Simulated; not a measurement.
Start of a relaxation of PtS2 on GaS (PtS2 octahedral (1T); with S of the lower layer towards S of the upper; layers strained to one cell):

```yaml
crystal:
  lattice:
    - [3.59134, 0.00000, 0.00000]
    - [-1.79567, 3.11019, 0.00000]
    - [0.00000, 0.00000, 28.20000]
  atoms:
    - { symbol: S, position: [0.66667, 0.33333, 0.31915] }
    - { symbol: Ga, position: [0.33333, 0.66667, 0.35780] }
    - { symbol: Ga, position: [0.33333, 0.66667, 0.44504] }
    - { symbol: S, position: [0.66667, 0.33333, 0.48369] }
    - { symbol: S, position: [0.33333, 0.66667, 0.59362] }
    - { symbol: Pt, position: [0.00000, 0.00000, 0.63723] }
    - { symbol: S, position: [0.66667, 0.33333, 0.68085] }
```

Calculation: PBE (plane waves to 420 eV, PAW). No spin–orbit coupling. Its k-point mesh 9×9×1, Fermi–Dirac width 0.01 eV. A dipole correction is on.

Without a dispersion term the force test is met over a range of spacings. Held fixed: the whole cell; free forces relaxed under 0.012 eV/Å.

Question: What does it relax into, and how much energy is released?

Answer: The energy falls by 0.036 eV, and the end has space group P3m1, which the start had and the run cannot lower; the largest move of an atom within the cell is 0.624 Å (S5).

```yaml
crystal:
  lattice:
    - [3.59134, 0.00000, 0.00000]
    - [-1.79567, 3.11019, 0.00000]
    - [0.00000, 0.00000, 28.20000]
  atoms:
    - { symbol: S, position: [0.66667, 0.33333, 0.30227] }
    - { symbol: Ga, position: [0.33333, 0.66667, 0.34131] }
    - { symbol: Ga, position: [0.33333, 0.66667, 0.42890] }
    - { symbol: S, position: [0.66667, 0.33333, 0.46794] }
    - { symbol: S, position: [0.33333, 0.66667, 0.61575] }
    - { symbol: Pt, position: [0.00000, 0.00000, 0.65898] }
    - { symbol: S, position: [0.66667, 0.33333, 0.70223] }
```
